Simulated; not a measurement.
Consider interstitial H in silicon with all lengths changed by -1 %, charge state +1. Calculation: PBE, PAW (plane waves to 420 eV).

64-site cell at the strained lattice (strain from the relaxed PBE one, atoms relaxed), a 2×2×2 k-point mesh shifted by half a step, smearing 0.01 eV, spin-restricted, no finite-size correction. Static, classical nuclei. The charge state is imposed; whether it is stable for some Fermi level was not computed. Sites that were not tried may lie lower.

Barriers: single points on a 3×3×3 k-point mesh shifted by half a step at the bands' geometries.

Relaxed starting cell (atoms counted from 1):

```xyz
65
Lattice="10.8306 0.0000 0.0000 0.0000 10.8306 0.0000 0.0000 0.0000 10.8306" Properties=species:S:1:pos:R:3 pbc="T T T"
Si    -0.0136     0.0138     2.7272
Si    -0.0567    -0.0382     8.0802
Si    -0.0054     5.4139     2.7137
Si    -0.0149     5.4270     8.1226
Si     5.4461    -0.0184     2.7521
Si     5.4134     0.0111     8.1311
Si     5.4116     5.4099     2.7189
Si     5.4068     5.4108     8.1302
Si     1.3612     4.0696     1.3641
Si     1.3274     4.1045     6.7324
Si     1.3036     9.4317     1.4049
Si     1.3616     9.4721     6.7667
Si     6.7572     4.0597     1.3587
Si     6.7583     4.0640     6.7731
Si     6.7758     9.4683     1.3691
Si     6.7577     9.4783     6.7770
Si    -0.0587     2.7590     0.0426
Si    -0.0150     2.7139     5.4107
Si    -0.0144     8.1090    -0.0065
Si    -0.0053     8.1231     5.4224
Si     5.4124     2.7051    -0.0036
Si     5.4073     2.7071     5.4258
Si     5.4438     8.0876     0.0247
Si     5.4113     8.1177     5.4275
Si     1.3460     1.3554     4.0756
Si     1.1167     1.5838     9.2536
Si     1.3422     6.7696     4.0669
Si     1.3457     6.7616     9.4819
Si     6.7753     1.3601     4.0847
Si     6.7673     1.3535     9.4840
Si     6.7626     6.7672     4.0700
Si     6.7731     6.7540     9.4769
Si     2.9346    -0.2329     0.2376
Si     2.7023    -0.0002     5.4166
Si     2.7021     5.4207     0.0068
Si     2.7090     5.4322     5.4028
Si     8.1093    -0.0019     0.0088
Si     8.1125    -0.0069     5.4204
Si     8.1103     5.4169     0.0124
Si     8.1145     5.4158     5.4215
Si     4.0571     4.0590     4.0685
Si     4.0502     4.0665     9.4904
Si     4.0588     9.4710     4.0778
Si     4.1176     9.4114     9.4587
Si     9.4631     4.0660     4.0607
Si     9.4470     4.0837     9.4693
Si     9.4710     9.4750     4.0712
Si     9.4551     9.4713     9.4928
Si     2.6943     2.7057     2.7247
Si     2.7153     2.7780     8.0589
Si     2.7122     8.1075     2.7297
Si     2.6941     8.1105     8.1295
Si     8.1106     2.7097     2.7142
Si     8.1077     2.7102     8.1261
Si     8.1246     8.1152     2.7210
Si     8.1103     8.1229     8.1275
Si     4.1194     1.3745     1.4269
Si     4.0506     1.3473     6.7701
Si     4.0586     6.7597     1.3660
Si     4.0567     6.7664     6.7765
Si     9.4556     1.3453     1.3651
Si     9.4489     1.3660     6.7550
Si     9.4701     6.7642     1.3615
Si     9.4631     6.7769     6.7708
H      2.1960     0.7751    -0.7408
```
Cell charge +1.

End state 1 differs by these moves (Å; atoms that move under 0.08 Å are left out):

```
atom  element     Δx     Δy     Δz
----  -------  -----  -----  -----
6          Si   0.06   0.01  -0.07
26         Si   0.16  -0.16   0.21
33         Si  -0.47   0.47   0.00
44         Si   0.16  -0.16  -0.21
50         Si  -0.01  -0.06   0.07
65          H   1.28  -1.28   0.00
```

### Question
Estimate the forward and backward barriers to end state 1 that PBE, PAW returns for this input.

### Answer
forward 0.33 eV, backward 0.33 eV; at the saddle point atom 65 has neighbours Si at 1.58, 2 Si at 1.97 Å. The saddle point's order was not checked, and it lies on a symmetry element of the cell, where a band can be held.
